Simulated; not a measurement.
Input for TiB2(0001), Ti-ended-slab alone, frozen as in the stack:

Input:
```yaml
crystal:
  lattice:
    - [5.175721701, 0.0, 0.0]
    - [-2.587860851, 4.482306476, 0.0]
    - [0.0, 0.0, 33.78]
  atoms:
    - { symbol: Ti, position: [0.0, 0.0, 0.272332851] }
    - { symbol: Ti, position: [0.333333333, 0.666666667, 0.272269208] }
    - { symbol: Ti, position: [0.666666667, 0.333333333, 0.272328893] }
    - { symbol: Ti, position: [0.0, 0.0, 0.365598597] }
    - { symbol: Ti, position: [0.333333333, 0.666666667, 0.365611671] }
    - { symbol: Ti, position: [0.666666667, 0.333333333, 0.365468018] }
    - { symbol: Ti, position: [0.0, 0.0, 0.458719108] }
    - { symbol: Ti, position: [0.333333333, 0.666666667, 0.459066486] }
    - { symbol: Ti, position: [0.666666667, 0.333333333, 0.460888486] }
    - { symbol: B, position: [0.333348095, 0.333331459, 0.317866844] }
    - { symbol: B, position: [0.666668541, 1.000016635, 0.317866844] }
    - { symbol: B, position: [-0.000016635, 0.666651905, 0.317866844] }
    - { symbol: B, position: [0.333348095, 1.000016635, 0.317866844] }
    - { symbol: B, position: [0.666668541, 0.666651905, 0.317866844] }
    - { symbol: B, position: [-0.000016635, 0.333331459, 0.317866844] }
    - { symbol: B, position: [0.334149185, 0.333474653, 0.413097035] }
    - { symbol: B, position: [0.666525347, 1.000674532, 0.413097035] }
    - { symbol: B, position: [-0.000674532, 0.665850815, 0.413097035] }
    - { symbol: B, position: [0.334149185, 1.000674532, 0.413097035] }
    - { symbol: B, position: [0.666525347, 0.665850815, 0.413097035] }
    - { symbol: B, position: [-0.000674532, 0.333474653, 0.413097035] }
  symmetry: { detect: true }
basis:
  ecutwfc: 420
  ecutrho_ratio: 4
  xc_grid: 2
kpoints:
  mp_grid: { grid: [7, 7, 1] }
hamiltonian:
  xc: pbe
  dispersion: d3bj
  pseudopotentials: { kind: paw }
scf:
  n_extra_bands: 25
  occupations: { method: fermi_dirac, width: 0.05 }
output:
  forces: true
  eigenvalues: true
efield:
  axis: 3
  dipole_correction: true
```

These are PBE+D3(BJ) (plane waves to 420 eV, PAW) values and carry that method's errors. Spin–orbit coupling is left out; the runs are not spin-polarised. Its k-point mesh 7×7×1, Fermi–Dirac width 0.05 eV. A dipole correction is on.

Q: What does the end of the output print (band table and long remarks left out, numbers rounded to eight decimals)?

A: 
```
SCF converged after 9 iterations
Free energy (F): -24387.966858 eV
Harris-Foulkes:  -24387.966858 eV  (|F-HF|=2.64e-8)
Internal energy: -24387.826617 eV  (E = F + TS)
E sigma→0 (E₀):  -24387.896738 eV
Entropy (-TS):   -0.140241 eV (-6.678 meV/atom)
Fermi energy:    0.462946 eV
Dipole field:    D = 0.000657 V/Å  (p = 0.002847 e·Å, saw-weighted, corrected)
Work function:   Φ+ = 4.6834 eV   Φ− = 4.7056 eV
Levels:          The Fermi level and band energies are counted from a zero that moves with the ramp; work functions are not
--- Per-component energies (eV) ---
  E_band       = -3074.932706
  E_kinetic    = 3081.501645
  E_local      = -265147.169452  (includes V_loc(G=0)·N_el)
  E_nonlocal   = 202.723638
  E_hartree    = 130969.152568
  E_xc         = -1281.044054
  E_vxc        = -1579.712268  (∫ρ·V_xc dr)
  E_paw        = -10372.473152  (= ΣΔE_a)
  E_vpaw       = -1570.636071  (= ΣTr[D̂ρ^β])
  E_aug_tail   = 0.001058  (compensation charges beyond the density's cutoff)
  E_efield     = 0.000001  (sawtooth field / dipole correction)
  E_vefield    = 0.002724  (∫n·V_field dr)
  E_ewald      = 118166.870125
  E_disp       = -7.388994  (pairwise vdW)
  E_smearing   = -0.140241  (= −TS)
  E_closure    = 0.000000  (closes the sum)
  Σ components = -24387.966858   (vs F -24387.966858, Δ=0.00e0)
--- Forces (eV/Å), atoms counted from 1 ---
  atom   1  Ti     0.00000000     0.00000000    -0.03907899
  atom   2  Ti     0.00000000    0.00000000    -0.01175716
  atom   3  Ti    0.00000000     0.00000000    -0.02173337
  atom   4  Ti     0.00000000    0.00000000    -0.00952809
  atom   5  Ti     0.00000000     0.00000000    -0.02737885
  atom   6  Ti     0.00000000    0.00000000     0.03557439
  atom   7  Ti    0.00000000     0.00000000    -0.02529746
  atom   8  Ti     0.00000000     0.00000000    -0.15156995
  atom   9  Ti    0.00000000     0.00000000    -0.72608014
  atom  10  B     -0.00271998     0.00423219     0.00009601
  atom  11  B     -0.00230519    -0.00447167     0.00009601
  atom  12  B      0.00502517     0.00023948     0.00009601
  atom  13  B      0.00230519    -0.00447167     0.00009601
  atom  14  B     -0.00502517     0.00023948     0.00009601
  atom  15  B      0.00271998     0.00423219     0.00009601
  atom  16  B     -0.05163216    -0.01041027     0.16272668
  atom  17  B      0.03483163    -0.03950963     0.16272668
  atom  18  B      0.01680053     0.04991989     0.16272668
  atom  19  B     -0.03483163    -0.03950963     0.16272668
  atom  20  B     -0.01680053     0.04991989     0.16272668
  atom  21  B      0.05163216    -0.01041027     0.16272668
  max |Σ_I F_I| component: 8.66e-5 eV/Å
```

Cost: about 80 core-seconds (a rough figure).
